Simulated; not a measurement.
Several settings converged on the (100) slab of MnB2 (cut from a parent of space group no. 191; 9 atoms in the cell)

```xyz
9
Lattice="2.9806 0.0000 0.0000 0.0000 3.0889 0.0000 0.0000 0.0000 20.8834" Properties=species:S:1:pos:R:3 pbc="T T T"
Mn     0.7451     0.0000     7.8604
B      2.2354     1.5445     8.7209
B      2.2354     1.5445     7.0000
Mn     2.2354     0.0000    10.4417
B      0.7451     1.5445    11.3021
B      0.7451     1.5445     9.5813
Mn     0.7451     0.0000    13.0230
B      2.2354     1.5445    13.8834
B      2.2354     1.5445    12.1626
```
Moments meant for the start (each program seeds them in its own way; μB, in the order of the atoms Mn B B Mn B B Mn B B): 4.0 0.0 0.0 4.0 0.0 0.0 4.0 0.0 0.0.

Base method: LDA (PW92), default PAW files made with PBE (plane waves).

Base settings: basis.ecutwfc = 420 eV; kpoints.mp_grid.grid = 5 5 1; hamiltonian.xc = lda; hamiltonian.pseudopotentials = {kind: paw} (the program's default PAW files); magnetization.spin_polarized = true; scf.occupations.method = fermi_dirac; scf.occupations.width = 0.1 eV.

The count of work is k-points × plane waves × bands × iterations; it is no time. 

**The vacuum**

The mesh stays at the base's, so the ladder's end is converged at best in this setting alone.

Only quantities that move along the ladder and can be compared are tabulated.

These are the values that this program gave, and no reference: magnetic slabs can end in a higher state.

```csv
vacuum between outermost atoms (Å),free energy less the last step's (meV/atom),largest difference of a force vector from the last step's (eV/Å),net moment (μB/atom),count of work / last
3.0,-57.81,1.187,0.673,0.25
4.0,-10.18,0.178,0.625,0.31
5.0,-1.96,0.026,0.623,0.39
6.0,-0.38,0.004,0.621,0.27
7.0,-0.07,0.001,0.621,0.29
8.0,-0.01,0.000,0.621,0.36
10.0,0.01,0.000,0.621,0.48
12.0,0.00,0.001,0.621,0.45
14.0,0.00,0.000,0.621,0.57
17.0,0.01,0.000,0.621,0.76
20.0,0.01,0.001,0.621,0.77
25.0,0.01,0.001,0.621,0.97
30.0,0.00,0.000,0.621,1.0
```

Smallest vacuum between outermost atoms (Å) that holds the net moment within 0.01 μB/atom of the last step, with all finer ones: 4.0, at 0.31 of the last step's count of work; the step before is off by 0.052 μB/atom.

Smallest vacuum between outermost atoms (Å) that holds the free energy within 5 meV/atom of the last step, with all finer ones: 5.0, at 0.39 of the last step's count of work; the step before is off by 10 meV/atom.

Smallest vacuum between outermost atoms (Å) that holds the forces within 0.01 eV/Å of the last step, with all finer ones: 6.0, at 0.27 of the last step's count of work; the step before is off by 0.026 eV/Å.

**The plane-wave cutoff**

The mesh stays at the base's, so the ladder's end is converged at best in this setting alone.

Only quantities that move along the ladder and can be compared are tabulated.

These are the values that this program gave, and no reference: magnetic slabs can end in a higher state.

```csv
basis.ecutwfc,free energy less the last step's (meV/atom),largest difference of a force vector from the last step's (eV/Å),net moment (μB/atom),count of work / last
210 eV,2501.46,0.369,0.687,0.10
250 eV,641.14,0.232,0.648,0.12
295 eV,117.32,0.055,0.625,0.16
355 eV,12.54,0.002,0.621,0.27
420 eV,1.84,0.001,0.621,0.30
505 eV,0.63,0.000,0.621,0.40
630 eV,0.30,0.000,0.621,0.55
840 eV,0.00,0.000,0.621,1.0
```

Coarsest basis.ecutwfc that holds the forces within 0.005 eV/Å of the last step, with all finer ones: 355 eV, at 0.27 of the last step's count of work; the step before is off by 0.055 eV/Å.

Coarsest basis.ecutwfc that holds the net moment within 0.05 μB/atom of the last step, with all finer ones: 250 eV, at 0.12 of the last step's count of work; the step before is off by 0.066 μB/atom.

Coarsest basis.ecutwfc that holds the free energy within 2 meV/atom of the last step, with all finer ones: 420 eV, at 0.30 of the last step's count of work; the step before is off by 13 meV/atom.

On the base run: the starting cell comes from a database of computed structures (which also holds hypothetical and non-ambient phases and stackings), without a prior relaxation at this level. The slab is cut from that crystal, and its faces are unrelaxed. Its lattice was rescaled by up to half a per cent. The magnetic order is the one reached from the typed start; others were not searched systematically. In the base run, forces exceed 1 eV/Å. Without a gap this mesh is coarse (it stands for a supercell whose shortest in-plane vector is 15 Å).

Keys are those of the program.
